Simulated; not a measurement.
Start of a relaxation of Zn(S,O) alloy cell Zn8OS7 (zinc blende start), prepared with a machine-learned potential:

```
CELL_PARAMETERS angstrom
      0.00000     5.35174     5.35174
      5.35174     0.00000     5.35174
      5.35174     5.35174     0.00000
ATOMIC_POSITIONS crystal
  Zn 0.01245 0.01245 0.96266
  Zn 0.01245 0.01245 0.51245
  Zn 0.00087 0.49971 0.99971
  Zn 0.01245 0.46266 0.51245
  Zn 0.49971 0.00087 0.99971
  Zn 0.46266 0.01245 0.51245
  Zn 0.49971 0.49971 0.99971
  Zn 0.49971 0.49971 0.50087
  S  0.12187 0.12187 0.12813
  O  0.12500 0.12500 0.62500
  S  0.12187 0.62813 0.12813
  S  0.12187 0.62813 0.62187
  S  0.62813 0.12187 0.12813
  S  0.62813 0.12187 0.62187
  S  0.62500 0.62500 0.12500
  S  0.62813 0.62813 0.62187
```

All values below come from PBE (plane waves to 420 eV, PAW). No spin–orbit coupling. Its k-point mesh 4×4×4, Fermi–Dirac width 0.01 eV.

Held fixed: nothing of the cell; free forces relaxed under 0.03 eV/Å.

What does it relax into, and how much energy is released?

The energy falls by 0.027 eV, and the end has space group F-43m, which the start had and the run cannot lower.

```
CELL_PARAMETERS angstrom
      0.00000     5.34262     5.34262
      5.34262     0.00000     5.34262
      5.34262     5.34262     0.00000
ATOMIC_POSITIONS crystal
  Zn 0.01109 0.01109 0.96673
  Zn 0.01109 0.01109 0.51109
  Zn 0.00205 0.49932 0.99932
  Zn 0.01109 0.46673 0.51109
  Zn 0.49932 0.00205 0.99932
  Zn 0.46673 0.01109 0.51109
  Zn 0.49932 0.49932 0.99932
  Zn 0.49932 0.49932 0.50205
  S  0.12355 0.12355 0.12645
  O  0.12500 0.12500 0.62500
  S  0.12355 0.62645 0.12645
  S  0.12355 0.62645 0.62355
  S  0.62645 0.12355 0.12645
  S  0.62645 0.12355 0.62355
  S  0.62500 0.62500 0.12500
  S  0.62645 0.62645 0.62355
```
